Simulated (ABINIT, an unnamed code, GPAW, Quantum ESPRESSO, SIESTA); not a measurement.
# Code comparison for Li3Rh (Fm-3m, 4 atoms in the cell)

Relaxation of cell and atoms.

```xyz
4
Lattice="0.0000 2.9814 2.9814 2.9814 0.0000 2.9814 2.9814 2.9814 0.0000" Properties=species:S:1:pos:R:3 pbc="T T T"
Li     1.4907     1.4907     1.4907
Li     4.4721     4.4721     4.4721
Li     2.9814     2.9814     2.9814
Rh     0.0000     0.0000     0.0000
```

Shared settings, as the unnamed code writes them: kpoints.mp_grid.grid = 5 5 5; scf.occupations.method = fermi_dirac; scf.occupations.width = 0.0073 Ry. Potentials and cutoffs stand in the table.

| code | model | final volume (Å³/atom) | gap on the mesh (eV) | cutoff |
|---|---|---|---|---|
| SIESTA | GGA PBEsol, numerical atomic orbitals DZP, PseudoDojo PBEsol standard norm-conserving potentials (rewritten from UPF to PSML) | 13.08 | 0.585 | grid 400 Ry |
| ABINIT | PBEsol, norm-conserving pseudopotentials (PseudoDojo nc-sr-04 PBEsol standard) | 13.12 | 0.633 | 44 Ha |
| unnamed code | PBEsol, PAW files made with PBE | 13.11 | 0.633 | default |
| GPAW | PBEsol, GPAW PAW datasets PBEsol (made by gpaw-setup) | 13.25 | 0.624 | 600 eV |
| Quantum ESPRESSO | PBEsol, PseudoDojo standard norm-conserving (PBESOL) pseudopotentials | 13.12 | 0.633 | 90 Ry |

Gaps are read on the mesh, which misses the zone-boundary points X and L. They are upper bounds and don't show that the compound is an insulator.

GPAW's volume is that of the starting cell: its loose stopping threshold (0.05 eV/Å) was already met there, so the cell didn't relax.

The spread over the programs that give each value: final volume within 0.17 Å³/atom, with GPAW's unrelaxed cell at the upper end (only about 0.10 GPa of stress is left in it, too little to account for most of its distance from the other codes); gap on the mesh within 0.048 eV.

SIESTA uses small atom-centred bases, whose incompleteness enters pressures, forces and empty levels differently from a plane-wave cutoff. The programs treat the finite-basis stress differently while the cell relaxes: the unnamed code adds an estimate of it, ABINIT smooths its cutoff (ecutsm).

The starting cell comes from a database of computed structures (which also holds hypothetical and non-ambient phases and stackings), without a prior relaxation at this level.

Keys are those of the unnamed code.
